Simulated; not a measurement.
AlB2-type AlB2, relaxed (plane waves) with several semilocal functionals. Each gives its own volume and its own elastic constant C11:

```csv
level,V0 (Å³/atom),elastic constant C11 (GPa),ln V0,ln C11
LDA,8.250,588.4,2.1102,6.3774
r²SCAN+rVV10,8.437,589.0,2.1326,6.3784
r²SCAN,8.455,586.5,2.1348,6.3742
PBEsol,8.468,567.3,2.1363,6.3409
PBE,8.589,552.5,2.1505,6.3145
BLYP,8.786,515.9,2.1732,6.2459
```

**Question.** Fit a straight line to ln C11 against ln V0. What does it predict for RPBE, whose volume is 8.749 Å³/atom?

**Answer.** With x = ln V0 and y = ln C11: means 2.13960 and 6.33855; Σ(Δx Δy) = -0.004975, Σ(Δx²) = 0.002195, so the slope is -2.27. At x = 2.1689 the line gives y = 6.33855 + (-2.27) × (2.1689 − 2.13960) = 6.2720, or 529.5 GPa. The run with RPBE gives 536.8 GPa, +1.4 % from the line. The rows used scatter about it by up to 2.8 %, while the largest value lies 14 % above the smallest.

The program's density-functional and Hartree–Fock values are scalar-relativistic unless marked +SOC, with PAW data made under PBE.

The program is an electronic-structure code.
